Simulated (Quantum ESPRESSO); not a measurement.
A user runs Quantum ESPRESSO on LaAlGe (I4_1md, 6 atoms in the cell) and asks whether the run is sound. The aim is a self-consistent single point with DFT, LDA (PZ), plane waves, GBRV 1.5 ultrasoft (LDA) pseudopotentials.

This input was run:

```fortran
&control
    calculation = 'scf'
    prefix = 'pwscf'
    outdir = './tmp'
    pseudo_dir = './'
    tprnfor = .true.
    tstress = .true.
/
&system
    ibrav = 0
    nat = 5
    ntyp = 3
    ecutwfc = 50
    ecutrho = 250
    occupations = 'smearing'
    smearing = 'gauss'
    degauss = 0.0073499
/
&electrons
    conv_thr = 1.0e-11
    mixing_beta = 0.3
/
ATOMIC_SPECIES
La   138.9055  la_lda_v1.uspp.F.UPF
Ge    72.6300  ge_lda_v1.4.uspp.F.UPF
Al    26.9815  al_lda_v1.uspp.F.UPF
CELL_PARAMETERS angstrom
  -2.1680000000     2.1680000000     7.4140000000
   2.1680000000    -2.1680000000     7.4140000000
   2.1680000000     2.1680000000    -7.4140000000
ATOMIC_POSITIONS crystal
La    0.0000000000    0.0000000000    0.0000000000
La    0.7500000000    0.2500000000    0.5000000000
Ge    0.4160000000    0.4160000000    0.0000000000
Ge    0.1660000000    0.6660000000    0.5000000000
Al    0.5823000000    0.5823000000    0.0000000000
Al    0.3323000000    0.8323000000    0.5000000000
K_POINTS automatic
7 7 7  0 0 0
```

Output, abridged:

```
     Message from routine setup:
     using ibrav=0 with symmetry is DISCOURAGED, use correct ibrav instead
     G-vector sticks info
     --------------------
     sticks:   dense  smooth     PW     G-vecs:    dense   smooth      PW
   [... lines left out ...]

   Cartesian axes

     site n.     atom                  positions (alat units)
         1        La     tau(   1) = (   0.0000000   0.0000000   0.0000000  )
         2        La     tau(   2) = (   0.0000000   0.2702245   0.4620491  )
         3        Ge     tau(   3) = (   0.0000000   0.0000000   0.7688497  )
         4        Ge     tau(   4) = (   0.2702245  -0.0000000   0.3068006  )
         5        Al     tau(   5) = (   0.0000000   0.0000000   1.0762047  )

     number of k points=    64  Gaussian smearing, width (Ry)=  0.0073
                       cart. coord. in units 2pi/alat
        k(    1) = (   0.0000000   0.0000000   0.0000000), wk =   0.0058309
        k(    2) = (   0.2643304   0.2643304   0.0000000), wk =   0.0233236
        k(    3) = (   0.5286609   0.5286609   0.0000000), wk =   0.0233236
   [... 61 lines left out ...]

     Dense  grid:    62719 G-vectors     FFT dimensions: (  80,  80,  80)

     Smooth grid:    44927 G-vectors     FFT dimensions: (  72,  72,  72)

     Initial potential from superposition of free atoms

     starting charge      52.9391, renormalised to      53.0000

     negative rho (up, down):  1.673E-01 0.000E+00
     Self-consistent Calculation

     iteration #  1     ecut=    50.00 Ry     beta= 0.30

     Threshold (ethr) on eigenvalues was too large:
     Diagonalizing with lowered threshold

     negative rho (up, down):  1.564E-01 0.000E+00

     total energy              =    -637.42887003 Ry
     estimated scf accuracy    <       0.20508104 Ry

     iteration #  2     ecut=    50.00 Ry     beta= 0.30

     negative rho (up, down):  1.502E-01 0.000E+00

     total energy              =    -637.45099115 Ry
     estimated scf accuracy    <       0.11777680 Ry

     iteration #  3     ecut=    50.00 Ry     beta= 0.30

     negative rho (up, down):  1.381E-01 0.000E+00

     total energy              =    -637.46035153 Ry
     estimated scf accuracy    <       0.01509385 Ry

   [... 11 blocks of this kind left out ...]

     iteration # 15     ecut=    50.00 Ry     beta= 0.30

     negative rho (up, down):  1.288E-01 0.000E+00

     total energy              =    -637.46258075 Ry
     estimated scf accuracy    <          5.9E-11 Ry

     iteration # 16     ecut=    50.00 Ry     beta= 0.30

     negative rho (up, down):  1.288E-01 0.000E+00
     End of self-consistent calculation

     the Fermi energy is     8.8618 ev

!    total energy              =    -637.46258075 Ry
     estimated scf accuracy    <          9.1E-12 Ry
     smearing contrib. (-TS)   =      -0.00157547 Ry
     internal energy E=F+TS    =    -637.46100527 Ry

     convergence has been achieved in  16 iterations

     negative rho (up, down):  1.288E-01 0.000E+00

     Forces acting on atoms (cartesian axes, Ry/au):

     atom    1 type  1   force =     0.00000000    0.00000000   -0.01092698
     atom    2 type  1   force =    -0.00000000    0.00000000    0.01311476
     atom    3 type  2   force =     0.00000000    0.00000000   -0.00716240
     atom    4 type  2   force =     0.00000000    0.00000000    0.01857646
   [... lines left out ...]
     Total force =     0.029543     Total SCF correction =     0.000011
   [... lines left out ...]

     negative rho (up, down):  1.288E-01 0.000E+00
          total   stress  (Ry/bohr**3)                   (kbar)     P=      -51.45
  -0.00030677   0.00000000   0.00000000          -45.13        0.00        0.00
   0.00000000  -0.00052971  -0.00000000            0.00      -77.92       -0.00
   0.00000000  -0.00000000  -0.00021274            0.00       -0.00      -31.29

   JOB DONE.
```

Task: Is this run sound? If not, what is wrong?

Result: The run is not sound. The fault is an atom count that does not match the list of atoms. The program trusts the stated count: too many runs off the end of the list, too few drops the atoms left over at the end of the list, here the second Al, with only a warning. To fix it, make the count match the list. The run converged in 16 iterations without an error; against the sound input the pressure goes from -3.32 to -5.14 GPa and the largest force goes from 0.067 to 0.478 eV/Å. The full log also holds: “Warning: card AL    0.3323000000    0.8323000000    0.5000000000 ignored”.

An input that runs soundly differs in these lines (not the only fix; some lines may just follow from the change or write a value another way):
```diff
-    nat = 5
+    nat = 6
```

With that input, the run converged in 15 iterations: free energy E − TS -8764.9622 eV; Fermi level (on the code's own zero) 10.45 eV; pressure -3.32 GPa; largest force (vector length) 0.067 eV/Å (DFT, LDA (PZ), plane waves, GBRV 1.5 ultrasoft (LDA) pseudopotentials).

On the sound input: the starting cell comes from a database of published, mostly measured structures (it also holds non-ambient and calculated ones), without a prior relaxation at this level. With a pressure of about -3 GPa the cell is away from its equilibrium volume at this level.
